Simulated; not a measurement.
# Cr3GeN: response to strain

Consider Cr₃GeN (space group P-42_1m, No. 113; a = 5.2357 Å, c = 3.9410 Å; ferrimagnetic). Axes: x, y, z lie along a, b, c of the conventional cell.

Strains are applied to the cell and any free atomic positions relax; under stress the whole cell relaxes.

Computed with PBEsol, no spin-orbit coupling.

Candidates:
(a) isotropic strain −1.43 %
(b) uniaxial strain ε_xx = −2.09 %
(c) uniaxial stress, 2 GPa tension along z

Notes on the quantities. energy relative to the base: free energy F.

Order them by energy relative to the base, highest first.

(a) isotropic strain −1.43 % (+16 meV/atom), (b) uniaxial strain ε_xx = −2.09 % (+5.6 meV/atom), (c) uniaxial stress, 2 GPa tension along z (+0.5 meV/atom)

The magnetic state is the one reached from the starting moments; the real material's order can differ, and small cells can't hold many antiferromagnetic ones. Without a gap, meshes like the base's 9×9×12 leave anisotropic stresses uncertain by several tenths of a GPa, and small strain energies with them. Beyond what the load breaks, stability against distortions was not tested. The base settled at moments far smaller than those it was started from (2.6 μB per cell in absolute sum), and under isotropic strain −1.43 % they vanish, so that cell is non-magnetic.
